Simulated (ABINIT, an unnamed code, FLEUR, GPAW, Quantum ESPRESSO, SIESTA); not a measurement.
CaClF (P4/nmm, 6 atoms in the cell) computed with different codes at matched settings

Self-consistent single point.

```yaml
crystal:
  lattice:
    - [3.87066, 0.00000, 0.00000]
    - [0.00000, 3.87066, 0.00000]
    - [0.00000, 0.00000, 6.83236]
  atoms:
    - { symbol: Ca, position: [0.00000, 0.50000, 0.80483] }
    - { symbol: Ca, position: [0.50000, 0.00000, 0.19517] }
    - { symbol: Cl, position: [0.50000, 0.00000, 0.64510] }
    - { symbol: Cl, position: [0.00000, 0.50000, 0.35490] }
    - { symbol: F, position: [0.50000, 0.50000, 0.00000] }
    - { symbol: F, position: [0.00000, 0.00000, 0.00000] }
```

Shared settings, as the unnamed code writes them: kpoints.mp_grid.grid = 1 1 1; scf.occupations.method = fermi_dirac; scf.occupations.width = 0.05 eV. Potentials and cutoffs stand in the table.

| code | model | pressure (GPa) | largest force (eV/Å) | cutoff |
|---|---|---|---|---|
| Quantum ESPRESSO | LDA (PZ), GBRV 1.5 ultrasoft (LDA) pseudopotentials | 2.83 | 1.710 | 40 Ry |
| ABINIT | LDA (PW92), norm-conserving pseudopotentials (PseudoDojo nc-sr-04 LDA standard) | 2.88 | 1.725 | 1143 eV |
| FLEUR | LDA (Vosko-Wilk-Nusair), all-electron FLAPW (FLEUR), scalar-relativistic valence | – | 1.620 | Kmax 4 1/bohr |
| SIESTA | LDA PW92, numerical atomic orbitals TZP, PseudoDojo LDA standard norm-conserving potentials (rewritten from UPF to PSML) | 3.37 | 1.296 | grid 300 Ry |
| unnamed code | LDA (PW92), default PAW files made with PBE | 2.70 | 1.711 | 420 eV |
| GPAW | LDA (Perdew-Wang 92), GPAW PAW datasets LDA (gpaw-data 1.0.1) | – | 1.648 | 900 eV |

Size of the force on each atom (eV/Å): Sizes of forces hide their directions.

| code | Ca1 | Ca2 | Cl3 | Cl4 | F5 | F6 |
|---|---|---|---|---|---|---|
| Quantum ESPRESSO | 1.710 | 1.710 | 0.523 | 0.523 | 0.000 | 0.000 |
| ABINIT | 1.725 | 1.725 | 0.519 | 0.519 | 0.000 | 0.000 |
| FLEUR | 1.620 | 1.620 | 0.481 | 0.481 | 0.000 | 0.000 |
| SIESTA | 1.296 | 1.296 | 0.640 | 0.640 | 0.000 | 0.000 |
| unnamed code | 1.711 | 1.711 | 0.522 | 0.522 | 0.000 | 0.000 |
| GPAW | 1.648 | 1.648 | 0.521 | 0.521 | 0.000 | 0.000 |

A dash marks a value that a program does not give, or that is left out as unsure.

The spread over the programs that give each value: pressure within 0.67 GPa; largest force within 0.429 eV/Å.

SIESTA uses small atom-centred bases, whose incompleteness enters pressures, forces and empty levels differently from a plane-wave cutoff. FLEUR treats all electrons, but the usual bases taken here (sphere radii, linearisation, local orbitals, empty states) were not tested for convergence, so the values are no reference for the others. The unnamed code's pressure is given at a fixed set of plane waves, as the other plane-wave codes print theirs; with its correction for the finite basis it is 3.00 GPa (the shift of 0.30 GPa shows how far the cutoff is from converged). The pressure of GPAW is left out: its cutoff lies under the one at which its stress was checked. The same LDA comes in different parametrisations, which differ slightly. In the force vectors, FLEUR (by 0.091) and SIESTA (by 0.415) lie more than 0.08 eV/Å from the median of the plane-wave programs.

On the base mesh (7 7 4) the same programs gave: the unnamed code pressure -5.23 GPa, gap on the mesh 5.413 eV; Quantum ESPRESSO pressure -5.07 GPa; ABINIT pressure -5.03 GPa; SIESTA pressure -3.83 GPa.

The values differ from the base mesh's, so the mesh still matters here: the table compares the programs at equal settings.

The starting cell comes from a database of computed structures (which also holds hypothetical and non-ambient phases and stackings), without a prior relaxation at this level. Its lattice was rescaled by a random factor within 2.5 % of one.

Left out of this page: CP2K (on another mesh).

Keys are those of the unnamed code.
